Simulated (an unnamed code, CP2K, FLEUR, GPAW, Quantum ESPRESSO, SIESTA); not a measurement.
## HgPPd₅ (P4/mmm, 7 atoms in the cell) computed with different codes at matched settings

Self-consistent single point.

```
CELL_PARAMETERS angstrom
      4.01802     0.00000     0.00000
      0.00000     4.01802     0.00000
      0.00000     0.00000     7.18054
ATOMIC_POSITIONS crystal
  Hg 0.50000 0.50000 0.00000
  P  0.00000 0.00000 0.50000
  Pd 0.00000 0.50000 0.30289
  Pd 0.00000 0.50000 0.69711
  Pd 0.50000 0.00000 0.30289
  Pd 0.50000 0.00000 0.69711
  Pd 0.00000 0.00000 0.00000
```

Shared settings, as the unnamed code writes them: kpoints.mp_grid.grid = 5 5 3; scf.occupations.method = gaussian; scf.occupations.width = 0.1 eV. Potentials and cutoffs stand in the table.

| code | model | pressure (GPa) | largest force (eV/Å) | cutoff |
|---|---|---|---|---|
| GPAW | LDA (Perdew-Wang 92), GPAW PAW datasets LDA (gpaw-data 1.0.1) | -15.37 | 0.099 | 600 eV |
| Quantum ESPRESSO | LDA (PZ), GBRV 1.5 ultrasoft (LDA) pseudopotentials | -15.58 | 0.086 | 40 Ry |
| SIESTA | LDA PW92, numerical atomic orbitals TZP, PseudoDojo LDA standard norm-conserving potentials (rewritten from UPF to PSML) | -17.91 | 0.038 | grid 400 Ry |
| CP2K | LDA (Pade form), GPW, DZVP-MOLOPT-SR-GTH basis, GTH-PADE potentials (GTH_POTENTIALS) | -19.28 | 0.237 | grid 500 Ry |
| unnamed code | LDA (PW92), PAW files made with PBE | -16.10 | 0.110 | 420 eV |
| FLEUR | LDA (Perdew-Zunger), all-electron FLAPW (FLEUR), scalar-relativistic valence | – | 0.088 | Kmax 4.2 1/bohr |

A dash marks a value that a program does not give, or that is left out as unsure.

On the unnamed code's run: spin-orbit coupling is off. Spin polarisation is off; with an odd number of electrons in the cell that forces a metal, and a magnetic state may lie lower.

The spread over the programs that give each value: pressure within 3.91 GPa; largest force within 0.199 eV/Å.

SIESTA and CP2K use small atom-centred bases, whose incompleteness enters pressures, forces and empty levels differently from a plane-wave cutoff. FLEUR treats all electrons, but the usual bases taken here (sphere radii, linearisation, local orbitals, empty states) were not tested for convergence, so the values are no reference for the others. The unnamed code's pressure is given at a fixed set of plane waves, as the other plane-wave codes print theirs. The same LDA comes in different parametrisations, which differ slightly. In the pressure, SIESTA (by 2.33) and CP2K (by 3.70) lie more than 1 GPa from the median of the plane-wave programs. In the force vectors, SIESTA (by 0.137) and CP2K (by 0.336) lie more than 0.08 eV/Å from the median of the plane-wave programs.

The starting cell comes from a database of computed structures (which also holds hypothetical and non-ambient phases and stackings), without a prior relaxation at this level. Its lattice was rescaled by a random factor within 2.5 % of one.

Left out of this page: Elk (not drawn, or without a comparable value).

Keys are those of the unnamed code.
